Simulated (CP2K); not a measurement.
Input and output of a self-consistent single point for Y₂CN₂O₂ (P-3m1, 7 atoms in the cell) (CP2K).

Computed with LDA (Pade form), GPW, DZVP-MOLOPT-SR-GTH basis, GTH-PADE potentials (GTH_POTENTIALS) run with CP2K.

```
Y2C(NO)2
1.0
    3.66940     0.00000     0.00000
   -1.83470     3.17779     0.00000
    0.00000     0.00000     8.10351
Y C N O
2 1 2 2
Direct
  0.33333   0.66667   0.67752
  0.66667   0.33333   0.32248
  0.00000   0.00000   0.00000
  0.00000   0.00000   0.15015
  0.00000   0.00000   0.84985
  0.33333   0.66667   0.39666
  0.66667   0.33333   0.60334
```

Reference input (self-consistent single point, DFT PBEsol, GPW, DZVP-MOLOPT-SR-GTH basis, GTH-PBE potentials (GTH_POTENTIALS)): CUTOFF = 500 Ry; REL_CUTOFF = 50 Ry; KPOINTS/SCHEME = MONKHORST-PACK 7 7 3; XC_FUNCTIONAL = PBE:PBESOL; Y/BASIS_SET = DZVP-MOLOPT-SR-GTH-q11; Y/POTENTIAL = GTH-PBE-q11; C/BASIS_SET = DZVP-MOLOPT-SR-GTH-q4; C/POTENTIAL = GTH-PBE-q4; N/BASIS_SET = DZVP-MOLOPT-SR-GTH-q5; N/POTENTIAL = GTH-PBE-q5; O/BASIS_SET = DZVP-MOLOPT-SR-GTH-q6; O/POTENTIAL = GTH-PBE-q6. This run's input differs from it in these lines:

```diff
@@ -39,6 +39,3 @@
     &XC
-      &XC_FUNCTIONAL
-        &PBE
-          PARAMETRIZATION PBESOL
-        &END PBE
+      &XC_FUNCTIONAL PADE
       &END XC_FUNCTIONAL
@@ -79,3 +76,3 @@
       BASIS_SET DZVP-MOLOPT-SR-GTH-q11
-      POTENTIAL GTH-PBE-q11
+      POTENTIAL GTH-PADE-q11
     &END KIND
@@ -83,3 +80,3 @@
       BASIS_SET DZVP-MOLOPT-SR-GTH-q4
-      POTENTIAL GTH-PBE-q4
+      POTENTIAL GTH-PADE-q4
     &END KIND
@@ -87,3 +84,3 @@
       BASIS_SET DZVP-MOLOPT-SR-GTH-q5
-      POTENTIAL GTH-PBE-q5
+      POTENTIAL GTH-PADE-q5
     &END KIND
@@ -91,3 +88,3 @@
       BASIS_SET DZVP-MOLOPT-SR-GTH-q6
-      POTENTIAL GTH-PBE-q6
+      POTENTIAL GTH-PADE-q6
     &END KIND
```

The program printed (abridged):

```
 SCF WAVEFUNCTION OPTIMIZATION

  Step     Update method      Time    Convergence         Total energy    Change
     1 NoMix/Diag. 0.40E+00      -     1.73938264      -135.1273275972 -1.35E+02
     2 Broy./Diag. 0.40E+00      -     0.28700365      -130.3550336924  4.77E+00
     3 Broy./Diag. 0.40E+00      -     0.05121754      -134.4443386795 -4.09E+00
     4 Broy./Diag. 0.40E+00      -     0.02333098      -134.6660766175 -2.22E-01
     5 Broy./Diag. 0.40E+00      -     0.01946097      -134.7012674663 -3.52E-02
     6 Broy./Diag. 0.40E+00      -     0.00689134      -134.8396401343 -1.38E-01
   [... 8 lines left out ...]
    15 Broy./Diag. 0.40E+00      -     0.00000108      -134.8591649539  6.29E-06
    16 Broy./Diag. 0.40E+00      -     0.00000024      -134.8591673542 -2.40E-06
    17 Broy./Diag. 0.40E+00      -     0.00000014      -134.8591683118 -9.58E-07
    18 Broy./Diag. 0.40E+00      -     0.00000002      -134.8591684742 -1.62E-07
  *** SCF run converged in    18 steps ***

  Overlap energy of the core charge distribution:               0.00000675806277
  Self energy of the core charge distribution:               -287.45783492471924
  Core Hamiltonian energy:                                     73.59697003994155
  Hartree energy:                                             102.85742528550853
  Exchange-correlation energy:                                -23.85573563298195

  Total energy:                                              -134.85916847418832

                     Mulliken Population Analysis

 #  Atom  Element  Kind  Atomic population                           Net charge
       1     Y        1         10.120849                              0.879151
       2     Y        1         10.120848                              0.879152
   [... lines left out ...]

 STRESS| Analytical stress tensor [bar]
 STRESS|                        x                   y                   z
 STRESS|      x       -2.89568228629E+04   6.25375064047E-01   4.61236424988E-01
 STRESS|      y        6.25375064047E-01  -2.89561100591E+04  -3.20298335493E-01
 STRESS|      z        4.61236424988E-01  -3.20298335493E-01   1.87062805777E+04
 STRESS| 1/3 Trace                                            -1.30688841148E+04
```

The run converged in 18 iterations. Against the reference run the pressure goes from 4.47 to -1.31 GPa, the largest force goes from 1.959 to 1.283 eV/Å and the gap on the mesh goes from 3.892 to 3.723 eV.

The starting cell comes from a database of computed structures (which also holds hypothetical and non-ambient phases and stackings), without a prior relaxation at this level. Its lattice was rescaled by a random factor within 2.5 % of one. Values carry the incompleteness of an atom-centred basis. Forces in this geometry exceed 1 eV/Å.

Cost on one core of a shared machine: roughly 3 min.
